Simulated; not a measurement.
Step 1 of the relaxation of Mn on the In site in zinc-blende InAs, charge 0: positions (Å) and forces (eV/Å). Method: PBE, PAW (plane waves to 420 eV). 2×2×2 shifted k-points, spin-polarised from a moment of 4 μB. The relaxation began from host sites, with small random moves. Other starts of this defect can end lower.

```
64
Lattice="12.3714 0.0000 0.0000 0.0000 0.0000 -12.3714 0.0000 12.3714 0.0000" Properties=species:S:1:pos:R:3:forces:R:3 pbc="T T T"
Mn     0.0393    -0.0318    -0.0323   -0.1785    0.0314    0.0805
In     0.0065     3.0988    -3.0911   -0.1681   -0.0759    0.1369
In     3.0922     3.0850     0.0043   -0.1100    0.0128    0.0417
In     3.0985     0.0060    -3.0964   -0.0343   -0.1157    0.0694
As     1.5484     4.6479    -1.5481    0.0107   -0.0191    0.0476
As     1.5470     1.5532    -4.6334   -0.0021   -0.0369   -0.0179
As     4.6378     1.5553    -1.5473    0.0177   -0.0250   -0.0136
As     4.6398     4.6414    -4.6305    0.0116    0.0082   -0.1251
In    -0.0026     6.1898     0.0076    0.0072   -0.0592   -0.0207
In     0.0064     9.2756    -3.0873    0.1713    0.0917    0.0810
In     3.1004     9.2806    -0.0043    0.0558   -0.1601    0.0352
In     3.0927     6.1802    -3.0999   -0.0017    0.0589    0.0544
As     1.5978    10.8042    -1.5234   -0.7315    0.5360    0.1568
As     1.5542     7.7277    -4.6405   -0.0534    0.0184   -0.0502
As     4.6345     7.7260    -1.5510    0.0966   -0.0300    0.0382
As     4.6473    10.8235    -4.6354   -0.0089    0.0320   -0.0486
In     0.0033     0.0083    -6.1870   -0.0170   -0.0447    0.0245
In     0.0058     3.0997    -9.2793   -0.0254   -0.0395   -0.0325
In     3.0895     3.1011    -6.1843    0.0705   -0.0591   -0.0002
In     3.0996     0.0024    -9.2840   -0.1899    0.1630   -0.1771
As     1.5467     4.6335    -7.7252    0.0228    0.1101   -0.0430
As     1.4958     1.5607   -10.8538   -0.1651   -0.6032   -0.2668
As     4.6442     1.5412    -7.7268   -0.0593    0.1128   -0.0183
As     4.6372     4.6309   -10.8222    0.0445    0.0462    0.0029
In     0.0052     6.1798    -6.1812    0.0036    0.0851   -0.0584
In     0.0041     9.2723    -9.2735   -0.0698    0.0531   -0.0666
In     3.0936     9.2867    -6.1894   -0.0201   -0.0019    0.0379
In     3.0973     6.1909    -9.2844   -0.0473   -0.0488    0.0244
As     1.5426    10.8275    -7.7398    0.0407    0.0240    0.0442
As     1.5375     7.7330   -10.8239    0.1162    0.0234    0.0008
As     4.6391     7.7303    -7.7233   -0.0303    0.0191   -0.0408
As     4.6373    10.8252   -10.8337    0.0462   -0.0038    0.0824
In     6.1815     0.0073    -0.0032    0.0479    0.0015    0.0290
In     6.1789     3.0977    -3.0961    0.0895   -0.0448    0.0081
In     9.2747     3.0974    -0.0067   -0.0773    0.0987    0.0866
In     9.2709    -0.0046    -3.0943    0.1754    0.1588    0.1192
As     7.7251     4.6440    -1.5495    0.0057   -0.0166    0.0016
As     7.7346     1.5502    -4.6470   -0.0893   -0.0032    0.0372
As    10.8010     1.5789    -1.5020    0.6187   -0.7115    0.0734
As    10.8242     4.6434    -4.6472    0.0166   -0.0095    0.0616
In     6.1898     6.1780    -0.0023   -0.0673    0.0679   -0.0003
In     6.1941     9.2810    -3.0910   -0.0442   -0.0469    0.0476
In     9.2838     9.2852    -0.0031   -0.0220   -0.0827    0.0801
In     9.2842     6.1791    -3.0905    0.0024    0.0367    0.0165
As     7.7369    10.8239    -1.5389   -0.0667    0.0232   -0.0392
As     7.7291     7.7244    -4.6357    0.0925    0.0752   -0.0205
As    10.8313     7.7317    -1.5401   -0.0638    0.0005   -0.0473
As    10.8262    10.8165    -4.6420    0.0404    0.0843    0.0576
In     6.1784     0.0040    -6.1892    0.0672   -0.0588    0.0444
In     6.1941     3.0940    -9.2756   -0.0763   -0.0547   -0.0330
In     9.2825     3.0963    -6.1784   -0.0305    0.0053   -0.0676
In     9.2846     0.0066    -9.2784   -0.0066   -0.0655    0.0049
As     7.7293     4.6394    -7.7407    0.0182   -0.0021    0.1396
As     7.7358     1.5490   -10.8172   -0.0376    0.0094   -0.0509
As    10.8222     1.5504    -7.7245    0.0266    0.0376   -0.0396
As    10.8196     4.6457   -10.8217   -0.0300   -0.0069    0.0254
In     6.1913     6.1925    -6.1872   -0.0189   -0.0835    0.0154
In     6.1801     9.2776    -9.2716    0.0131    0.0248   -0.0579
In     9.2836     9.2836    -6.1911   -0.0612   -0.0594   -0.0192
In     9.2717     6.1836    -9.2731    0.0313    0.0594   -0.0966
As     7.7248    10.8298    -7.7343    0.0078    0.0028    0.0558
As     7.7239     7.7348   -10.8222    0.0018   -0.0368   -0.0175
As    10.8246     7.7315    -7.7411   -0.0018   -0.0754    0.1431
As    10.7877    10.7913   -10.7921    0.6355    0.5684   -0.5363
```

The cell's energy here lies 0.40 eV above the relaxed end, reached after 4 steps.
